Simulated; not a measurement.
Consider YNi$_{2}$B$_{2}$C (space group I4/mmm, No. 139; a = 3.5015 Å, c = 10.3301 Å; non-magnetic; a cell from a computed database, its experimental status unchecked). Axes: x, y, z lie along a, b, c of the conventional cell.

Level of theory: Kohn–Sham DFT with the PBEsol functional, run with PAW and 420 eV plane waves, scalar-relativistic without spin-orbit coupling.

For the base:

```
Item                             Value
-----------------------------  -------
Shortest interatomic distance  1.492 Å
```

Now apply this change: uniaxial stress, 3 GPa tension along z, with the cell and atoms free to relax against it.

**Question.** Predict the new energy relative to the base.

**Answer.** The energy grows by 1.4 meV/atom.

**Question.** Predict the new shortest interatomic distance.

**Answer.** The shortest interatomic distance rises by 0.005 Å to 1.497 Å.

Without a gap, meshes like the base's 15×15×15 leave anisotropic stresses uncertain by several tenths of a GPa, and small strain energies with them. Load acts through the strain it causes; cell and atoms are relaxed under it. Beyond what the load breaks, stability against distortions was not tested. Seeded moments were not kept for the base. All final runs are without spin polarisation. An odd electron count without spin: YNi2B2C.
